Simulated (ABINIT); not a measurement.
A self-consistent single point of LiLaO₃ (Pm-3m, 5 atoms in the cell) with ABINIT, without spin polarisation. Li⁺ and La³⁺ give too few electrons to fill the O 2p shell, and the holes left there could carry magnetic moments, which were not tried.

Method of the run: PBEsol, norm-conserving pseudopotentials (PseudoDojo nc-sr-04 PBEsol standard) (plane waves; ABINIT).

The change in words: lattice scaled by 0.98. Reference geometry:
```xyz
5
Lattice="3.8226 0.0000 0.0000 0.0000 3.8226 0.0000 0.0000 0.0000 3.8226" Properties=species:S:1:pos:R:3 pbc="T T T"
Li     1.9113     1.9113     1.9113
La     0.0000     0.0000     0.0000
O      1.9113     1.9113     0.0000
O      0.0000     1.9113     1.9113
O      1.9113     0.0000     1.9113
```

Reference input (self-consistent single point, DFT, PBEsol, plane waves, norm-conserving pseudopotentials (PseudoDojo nc-sr-04 PBEsol standard)): pseudos = [Li.upf, La.upf, O.upf]; ecut = 55 Ha; ixc = -116133; occopt = 3; tsmear = 0.1 eV; ngkpt = 6 6 6; nshiftk = 1; shiftk = 0 0 0; potentials = PseudoDojo nc-sr-04 PBEsol standard; nband = 22; kptopt = 1; nstep = 100. This run's input differs from it in these lines:

```diff
@@ -5,5 +5,5 @@
 rprim
-         3.8226300000    0.0000000000    0.0000000000
-         0.0000000000    3.8226300000    0.0000000000
-         0.0000000000    0.0000000000    3.8226300000
+         3.7461770000    0.0000000000    0.0000000000
+         0.0000000000    3.7461770000    0.0000000000
+         0.0000000000    0.0000000000    3.7461770000
 natom 5
@@ -13,7 +13,7 @@
 xcart
-         1.9113150000    1.9113150000    1.9113150000
+         1.8730885000    1.8730885000    1.8730885000
          0.0000000000    0.0000000000    0.0000000000
-         1.9113150000    1.9113150000    0.0000000000
-         0.0000000000    1.9113150000    1.9113150000
-         1.9113150000    0.0000000000    1.9113150000
+         1.8730885000    1.8730885000    0.0000000000
+         0.0000000000    1.8730885000    1.8730885000
+         1.8730885000    0.0000000000    1.8730885000
       Angstrom
```

Output, abridged:

```
--- !BeginCycle
solver: {iscf: 7, nstep: 100, nline: 4, wfoptalg: 0, }
tolerances: {tolvrs: 1.00E-11, }
...

     iter   Etot(hartree)      deltaE(h)  residm     vres2
 ETOT  1  -91.621131915362    -9.162E+01 1.257E-01 1.138E+03
 ETOT  2  -91.699028199165    -7.790E-02 1.495E-01 7.421E+02
 ETOT  3  -91.839815026721    -1.408E-01 1.149E-01 7.837E+00
 ETOT  4  -91.842280610120    -2.466E-03 1.572E-01 2.237E+00
 ETOT  5  -91.842569315613    -2.887E-04 2.046E-02 5.244E-01
   [... 20 lines left out ...]
 ETOT 26  -91.842695245838     1.762E-12 3.416E-04 5.316E-11
 ETOT 27  -91.842695245841    -3.482E-12 2.802E-04 5.111E-11
 ETOT 28  -91.842695245838     3.439E-12 2.882E-04 4.557E-11
 ETOT 29  -91.842695245838     2.558E-13 1.824E-04 2.920E-12
 At SCF step   29       vres2   =  2.92E-12 < tolvrs=  1.00E-11 =>converged.

 Cartesian components of stress tensor (hartree/bohr^3)
  sigma(1 1)=  2.33685449E-05  sigma(3 2)=  0.00000000E+00
  sigma(2 2)=  2.33685449E-05  sigma(3 1)=  0.00000000E+00
  sigma(3 3)=  2.33685449E-05  sigma(2 1)=  0.00000000E+00

 ----iterations are completed or convergence reached----

 reduced coordinates (array xred) for    5 atoms
       0.500000000000      0.500000000000      0.500000000000
       0.000000000000      0.000000000000      0.000000000000
       0.500000000000      0.500000000000      0.000000000000
       0.000000000000      0.500000000000      0.500000000000
       0.500000000000      0.000000000000      0.500000000000
 cartesian forces (eV/Angstrom) at end:
    1     -0.00000000000000    -0.00000000000000    -0.00000000000000
   [... lines left out ...]
 Fermi (or HOMO) energy (eV) =   5.81204   Average Vxc (eV)= -11.97372
   [... lines left out ...]
total_energy        : -9.18426952458378E+01
total_energy_eV     : -2.49916683507149E+03
band_energy         : -5.97452542037249E+00
...

-Cartesian components of stress tensor (GPa)         [Pressure= -6.8753E-01 GPa]
- sigma(1 1)=  6.87526212E-01  sigma(3 2)=  0.00000000E+00
- sigma(2 2)=  6.87526212E-01  sigma(3 1)=  0.00000000E+00
- sigma(3 3)=  6.87526212E-01  sigma(2 1)=  0.00000000E+00

 Calculation completed.
```

The run converged in 29 iterations. Against the reference run the free energy falls by 18.5 meV/atom and the pressure goes from -7.93 to -0.69 GPa.

The starting cell comes from a database of computed structures (which also holds hypothetical and non-ambient phases and stackings), without a prior relaxation at this level. For this run, on top of that: lattice scaled by 0.98.

Cost on one core of a shared machine: roughly 6 min.
